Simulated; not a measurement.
Input for Rh-slab alone, frozen as in the stack:

Input:
```yaml
crystal:
  lattice:
    - [5.410226417, -0.000000029, 0.0]
    - [-2.705113184, 4.685393532, 0.0]
    - [0.0, 0.0, 33.879]
  atoms:
    - { symbol: Rh, position: [0.33329687, 0.180483636, 0.540627956] }
    - { symbol: Rh, position: [0.333333333, 0.666666667, 0.544671057] }
    - { symbol: Rh, position: [0.819516364, 0.152813234, 0.540627956] }
    - { symbol: Rh, position: [0.847186766, 0.66670313, 0.540627956] }
    - { symbol: Rh, position: [0.168304537, 0.838532397, 0.606514936] }
    - { symbol: Rh, position: [0.161467603, 0.32977214, 0.606514936] }
    - { symbol: Rh, position: [0.67022786, 0.831695463, 0.606514936] }
    - { symbol: Rh, position: [0.666666667, 0.333333333, 0.60573236] }
    - { symbol: Rh, position: [0.0, 0.0, 0.670460582] }
    - { symbol: Rh, position: [0.0, 0.5, 0.669994345] }
    - { symbol: Rh, position: [0.5, 0.0, 0.669994345] }
    - { symbol: Rh, position: [0.5, 0.5, 0.669994345] }
    - { symbol: Rh, position: [0.333333333, 0.166666667, 0.733603901] }
    - { symbol: Rh, position: [0.333333333, 0.666666667, 0.733373657] }
    - { symbol: Rh, position: [0.833333333, 0.166666667, 0.733603901] }
    - { symbol: Rh, position: [0.833333333, 0.666666667, 0.733603901] }
  symmetry: { detect: true }
basis:
  ecutwfc: 420
  ecutrho_ratio: 4
  xc_grid: 2
kpoints:
  mp_grid: { grid: [7, 7, 1] }
hamiltonian:
  xc: pbe
  dispersion: d3bj
  pseudopotentials: { kind: paw }
scf:
  n_extra_bands: 38
  occupations: { method: fermi_dirac, width: 0.05 }
output:
  forces: true
  eigenvalues: true
efield:
  axis: 3
  dipole_correction: true
```

The numbers are results of PBE+D3(BJ) (plane waves to 420 eV, PAW), not measurements. No spin–orbit coupling. Its k-point mesh 7×7×1, Fermi–Dirac width 0.05 eV. A dipole correction is on.

Question: Write the closing report of this run, without the band table and long remarks, to eight decimals at most.

Answer: 
```
SCF converged after 8 iterations
Free energy (F): -102447.344270 eV
Harris-Foulkes:  -102447.344270 eV  (|F-HF|=1.76e-7)
Internal energy: -102447.141508 eV  (E = F + TS)
E sigma→0 (E₀):  -102447.242889 eV
Entropy (-TS):   -0.202762 eV (-12.673 meV/atom)
Fermi energy:    1.906952 eV
Dipole field:    D = 0.000397 V/Å  (p = 0.001885 e·Å, saw-weighted, corrected)
Work function:   Φ+ = 5.1447 eV   Φ− = 5.1582 eV
Levels:          The Fermi level and band energies are counted from a zero that moves with the ramp; work functions are not
--- Per-component energies (eV) ---
  E_band       = -6859.138510
  E_kinetic    = 9158.322249
  E_local      = -863071.772554  (includes V_loc(G=0)·N_el)
  E_nonlocal   = 5685.128516
  E_hartree    = 425076.901602
  E_xc         = -3538.804324
  E_vxc        = -4440.893330  (∫ρ·V_xc dr)
  E_paw        = -57394.378376  (= ΣΔE_a)
  E_vpaw       = -4343.613332  (= ΣTr[D̂ρ^β])
  E_aug_tail   = 0.013783  (compensation charges beyond the density's cutoff)
  E_efield     = 0.000000  (sawtooth field / dipole correction)
  E_vefield    = -0.002883  (∫n·V_field dr)
  E_ewald      = 381645.070416
  E_disp       = -7.622820  (pairwise vdW)
  E_smearing   = -0.202762  (= −TS)
  E_closure    = 0.000000  (closes the sum)
  Σ components = -102447.344270   (vs F -102447.344270, Δ=0.00e0)
--- Forces (eV/Å), atoms counted from 1 ---
  atom   1  Rh     0.21403289    -0.41541115     0.52958307
  atom   2  Rh     0.00000000     0.00000000    -0.65199684
  atom   3  Rh     0.25274016     0.39306349     0.52958307
  atom   4  Rh    -0.46677305     0.02234766     0.52958307
  atom   5  Rh     0.07755105    -0.21165513    -0.10767494
  atom   6  Rh     0.14452320     0.17298875    -0.10767494
  atom   7  Rh    -0.22207425     0.03866639    -0.10767494
  atom   8  Rh     0.00000000     0.00000000    -0.12002933
  atom   9  Rh     0.00000000     0.00000000    -0.16875331
  atom  10  Rh    -0.06825141    -0.00488755    -0.18634949
  atom  11  Rh     0.02989296     0.06155123    -0.18634949
  atom  12  Rh     0.03835845    -0.05666367    -0.18634949
  atom  13  Rh     0.04682988     0.01010878     0.05295311
  atom  14  Rh    0.00000000    0.00000000     0.07519262
  atom  15  Rh    -0.03216940     0.03550148     0.05295311
  atom  16  Rh    -0.01466048    -0.04561026     0.05295311
  max |Σ_I F_I| component: 5.16e-5 eV/Å
```

Cost: very roughly 90 core-seconds.
